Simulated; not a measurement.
Base system: CdSiP₂ in the chalcopyrite structure (space group I-42d, No. 122; a = 5.644 Å, c = 10.500 Å). Axes: x, y, z lie along a, b, c of the conventional cell.

Levels (PAW): PBEsol (420 eV, no spin-orbit coupling); HSE06 (420 eV, no SOC).

Its gap is 1.24 eV with PBEsol and 2.00 eV with HSE06.

It is then changed as follows: tensile biaxial strain of 2.22 % in the plane normal to [001], as in epitaxy on a mismatched substrate; the out-of-plane cell vector and the atoms relax.

With PBEsol the gap becomes 1.04 eV.

### Question
If the HSE06 correction stayed the same, what would the HSE06 gap be, and what does the HSE06 run give?

### Answer
A rigid correction of +0.76 eV gives 1.80 eV. The HSE06 run gives 1.77 eV, so the two effects roughly add.

Single points use the geometry relaxed with PBEsol. Whether these cells are dynamically stable was not tested.
